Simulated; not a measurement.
## cubic SrZrO3 (0 0 1) on germanium (0 0 1) (film strained to the substrate, started from cuts of the bulks and a machine-learned relaxation; metallic at this level, with no gap by band count; slabs Ge12 and Zr3O8Sr2, which can lie off the formulas)

A periodic stack without vacuum, cubic SrZrO3 (0 0 1) on germanium (0 0 1) (film strained to the substrate, started from cuts of the bulks and a machine-learned relaxation; metallic at this level, with no gap by band count; slabs Ge12 and Zr3O8Sr2, which can lie off the formulas): substrate slab Ge12, film Zr3O8Sr2, surface cells [[1, 0], [1, 1]] and [[0, 1], [-1, 0]], film strained by -2.4 and -2.4 %, outermost planes Ge/Ge and OZr/OZr as cut, which need not be the usual terminations and can put a slab off its formula.

The start was prepared with a machine-learned potential, and the result is one local minimum, with the in-plane cell held and forces under 0.04 eV/Å; the film can end far from its bulk form.

Computed with PBE (plane waves to 420 eV, PAW). Spin–orbit coupling is left out; PBE gaps are too small against experiment, and bulk germanium itself has no gap at this level, so the missing gap doesn't show that the real stack is a metal. Its k-point mesh 6×6×1, Fermi–Dirac width 0.05 eV.

- interface area = 16.6 Å²
- period = 29.44 Å
- heights between the nearest atoms of the two slabs at the two interfaces = 1.73 and 2.96 Å
- Ge–Zr contacts across the interfaces within 1.22 times the sum of covalent radii = 4, mean 3.25 Å
- Ge–O contacts across the interfaces within 1.22 times the sum of covalent radii = 1, mean 2.00 Å
- spin-polarised check at this geometry = the starting moment mostly decays, to 0.23 μB per cell, and the energy falls by less than 0.01 eV
- slope of the mean potential energy in the substrate = -1.2 MV/cm × e

```xyz
25
Lattice="4.0728 -0.0003 -0.0364 -0.0004 4.0722 -0.0756 -1.6205 -1.5648 29.4921" Properties=species:S:1:pos:R:3 pbc="T T T"
Ge    -0.1542    -0.5316     3.0273
Ge     1.8691    -0.5776     1.5817
Ge     1.9094     1.5614     5.8734
Ge    -0.1403     1.5318     4.4476
Ge    -0.0994    -0.4182     8.8131
Ge     1.9237    -0.4471     7.3432
Ge     1.9640     1.6860    11.6403
Ge    -0.0857     1.6463    10.2063
Ge    -0.0456    -0.3638    14.5882
Ge     1.9774    -0.3191    13.1095
Ge     2.0288     2.7511    17.1725
Ge    -0.0211     1.7011    16.0292
Zr     0.0337     1.6432    19.5094
O      2.0284     1.7938    18.9252
O     -0.1442    -0.3508    19.6525
Sr     2.1987    -0.3643    21.8152
Zr     0.1735     1.7256    23.7905
O      2.2047     1.7171    23.4496
O      0.1600    -0.3139    23.5542
O      0.1539     1.7074    21.4707
Sr     2.2354    -0.2625    26.1730
Zr     0.2148     1.8094    28.0426
O      2.2487     1.8040    27.7358
O      0.2121    -0.2320    27.7560
O      0.1937     1.7689    25.7975
```
